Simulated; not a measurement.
Take Ru in the hcp (Mg type) structure (space group P6_3/mmc, No. 194; relaxed with 0.1 eV smearing) as the base.

```yaml
crystal:
  lattice:
    - [2.72191, 0.00000, 0.00000]
    - [-1.36096, 2.35725, 0.00000]
    - [0.00000, 0.00000, 4.29398]
  atoms:
    - { symbol: Ru, position: [0.66667, 0.33333, 0.75000] }
    - { symbol: Ru, position: [0.33333, 0.66667, 0.25000] }
```

Cartesian axes are those of the cell as printed.

All numbers come from Kohn–Sham DFT with the PBE functional, run with PAW and 420 eV plane waves, no spin-orbit coupling.

Now apply this change: uniaxial strain ε_xx = −1.50 %, all other strain components held at zero, atoms relaxed at fixed cell.

Predict the stress tensor and what it implies for the stiffness.

Stress of the strained cell less that of the base (GPa, compression positive):
```
    9.1     0.0     0.0
    0.0     2.8     0.0
    0.0     0.0     2.6
```

Then −Δσ_ii/ε with ε = -0.0150 gives secant stiffness values (nonlinear terms included at this strain): C11 ≈ 604 GPa, C12 ≈ 188 GPa and C13 ≈ 176 GPa.

As a check, the harmonic strain energy −½ V₀ Δσ:ε is 5.8 meV/atom; the computed energy rise is 5.7 meV/atom.

No phonon test of stability was made. The final runs are not spin-polarised.
